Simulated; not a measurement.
# Response to strain in Mg2Ge

Start from Mg2Ge in the anti-fluorite structure (space group Fm-3m, No. 225).

```yaml
crystal:
  lattice:
    - [0.00000, 3.21062, 3.21062]
    - [3.21062, 0.00000, 3.21062]
    - [3.21062, 3.21062, 0.00000]
  atoms:
    - { symbol: Ge, position: [0.00000, 0.00000, 0.00000] }
    - { symbol: Mg, position: [0.25000, 0.25000, 0.25000] }
    - { symbol: Mg, position: [0.75000, 0.75000, 0.75000] }
```

Cartesian axes are those of the cell as printed.

Strains are applied to the cell and any free atomic positions relax; under biaxial strain the out-of-plane vector relaxes too; under stress the whole cell relaxes.

Calculations: plane-wave PAW DFT at the PBE level (unnamed code 420 eV), no spin-orbit coupling.

Notes on the quantities. energy relative to the base: free energy F; pressure: mean of the normal stresses, compression positive.

| variant | energy relative to the base | pressure | band gap | space group | shortest interatomic distance |
|---|---|---|---|---|---|
| base | 0 meV/atom | 0.0 GPa | 0.17 eV | Fm-3m (No. 225) | 278.0 pm |
| biaxial strain −2.30 %, plane normal [001], relaxed out of plane | +9.2 meV/atom | 2.0 GPa | zero | I4/mmm (No. 139) | 274.7 pm |
| biaxial strain +0.45 %, plane normal [001], relaxed out of plane | (withheld) | -0.35 GPa | 0.14 eV | I4/mmm (No. 139) | 278.7 pm |
| biaxial strain +3.20 %, plane normal [001], relaxed out of plane | +16 meV/atom | -2.2 GPa | zero | I4/mmm (No. 139) | (withheld) |
| biaxial strain −1.65 %, plane normal [110], relaxed out of plane | +4.6 meV/atom | 1.4 GPa | zero | Immm (No. 71) | 273.9 pm |
| isotropic strain +2.10 % | +13 meV/atom | -2.72 GPa | 0.22 eV | Fm-3m (No. 225) | 283.9 pm |
| uniaxial strain ε_xx = −2.62 % | +5.3 meV/atom | 1.4 GPa | zero | I4/mmm (No. 139) | 275.6 pm |
| uniaxial strain ε_xx = −1.74 % | +2.3 meV/atom | 0.91 GPa | 0.05 eV | I4/mmm (No. 139) | 276.4 pm |
| uniaxial strain ε_xx = +0.28 % | +0.1 meV/atom | -0.14 GPa | 0.16 eV | I4/mmm (No. 139) | 278.3 pm |
| uniaxial stress, 2 GPa compression along x | +2.7 meV/atom | – | zero | I4/mmm (No. 139) | 276.9 pm |

### Question
Complete the table.

### Answer

- biaxial strain +0.45 %, plane normal [001], relaxed out of plane, energy relative to the base: +0.3 meV/atom
- biaxial strain +3.20 %, plane normal [001], relaxed out of plane, shortest interatomic distance: 282.9 pm

A case with no gap was solved on a k-mesh chosen for an insulator, which is coarse for it. Beyond what the load breaks, stability against distortions was not tested. All final runs are without spin polarisation. Gaps under 0.05 eV, about the width of the smearing, are given as zero. A zero or small gap of Mg2Ge can be the functional's error rather than a property of the material.
